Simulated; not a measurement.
Results of r²SCAN+rVV10 (PAW) for GeS2 (I-42d, No. 122, 6 atoms in the cell; start COD 1528803).

Run with plane-wave cutoff 560 eV, 10×10×10 k mesh, Fermi–Dirac smearing 0.01 eV, scalar-relativistic PAW data made under PBE.

Cell (relaxed at this level):

```cif
data_Ge2S4
_chemical_formula_sum 'S4 Ge2'
_space_group_name_H-M_alt 'P 1'
_space_group_IT_number 1
_cell_length_a 6.00412
_cell_length_b 6.00412
_cell_length_c 6.00412
_cell_angle_alpha 124.991
_cell_angle_beta 124.991
_cell_angle_gamma 81.552
loop_
_space_group_symop_operation_xyz
  'x, y, z'
loop_
_atom_site_label
_atom_site_type_symbol
_atom_site_fract_x
_atom_site_fract_y
_atom_site_fract_z
_atom_site_occupancy
S1 S 0.37500 0.36262 0.48762 1
S2 S 0.63738 0.12500 0.01238 1
S3 S 0.87500 0.88738 0.51238 1
S4 S 0.11262 0.62500 0.98762 1
Ge1 Ge 0.00000 0.00000 0.00000 1
Ge2 Ge 0.75000 0.25000 0.50000 1
```

### Question
What does this level give for the band gap and Γ–Γ gap?

### Answer

- band gap = 2.82 eV (on the SCF k mesh)
- Γ–Γ gap = 3.15 eV

Note: the relaxation could not lower the start's symmetry, so the cell can be a saddle point above a distorted one.

Spin–orbit coupling is not included.

The computed numbers hold no vibrational or temperature effects.
